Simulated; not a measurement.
A (4,0) SiC nanotube has 16 atoms in a period of 5.257 Å, a mean diameter of 4.16 Å, and lies 415 meV/atom over the flat sheet relaxed at the same level.

All values below come from PBE (plane waves to 420 eV, PAW). Mesh 1×1×6. No spin polarisation. One-dimensional cell, images about 11 Å apart. A hypothetical model, rolled from the flat sheet. Only distortions within the start's symmetry and period were free.

Task: Which bending rigidity of the sheet does this imply in the thin-plate picture?

Result: A plate bent to radius R stores D/(2R²) an area. The area an atom is π × 4.16 × 5.257/16 = 4.29 Å², so the stored energy is 0.415/4.29 = 0.0967 eV/Å². With R = 2.080 Å, D = 2R² × 0.0967 = 0.84 eV. At this curvature the harmonic plate is a rough guide.
